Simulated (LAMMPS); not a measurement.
An MD run on a periodic row of edge dislocations in V (bcc), 138 Å apart on the (-110) plane, under a shear stress of 100 MPa at 300 K (15120 atoms).

Method: classical MD, pair style eam/fs, file VFe_mm.eam.fs; code LAMMPS.

**Question.** Give the dislocation speed, the drag coefficient τ b / v as this potential yields it.

**Answer.** dislocation speed: 400 ± 11 m/s; drag coefficient τ b / v: 6.5e-5 Pa s.
